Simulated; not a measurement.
Band offset of GaP/InP (001) on GaP by the potential line-up, from a (001) superlattice of 6 double layers of GaP and 6 of InP (both in the zinc blende type), in-plane lattice that of GaP strained by +2 %; the cell holds Ga6P12In6. Offsets are the edge of InP less that of GaP.

Values marked by level come from PBE (plane waves to 420 eV, PAW); r2SCAN (plane waves to 500 eV, PAW); HSE06 (plane waves to 420 eV, PAW); HSE06 with spin-orbit coupling (plane waves to 420 eV, PAW). Geometries and values that name no level are of the first. Values not marked SOC have no spin–orbit coupling; PBE gaps are too small against experiment. Its k-point mesh 6×6×1, Fermi–Dirac width 0.01 eV. HSE06 ran on meshes of its own (4×4×1, 5×5×4, 5×5×3, 4×4×3); its edges and gaps are taken over the mesh and over extra points off it, mostly where PBE has its edges.

```tsv
quantity (eV)	GaP	InP
valence edge over the bulk's mean potential (HSE06)	2.871	3.583
conduction edge over the same (HSE06)	4.915	4.833
```

In the superlattice the mean electrostatic potential energy in InP lies -0.492 eV against that in GaP (PBE).

**Question.** Work out the offsets and the type of alignment.

**Answer.** Valence: 3.583 − (2.871) + (-0.492) = +0.22 eV. Conduction: 4.833 − (4.915) + (-0.492) = -0.57 eV. The junction is type I (straddling).
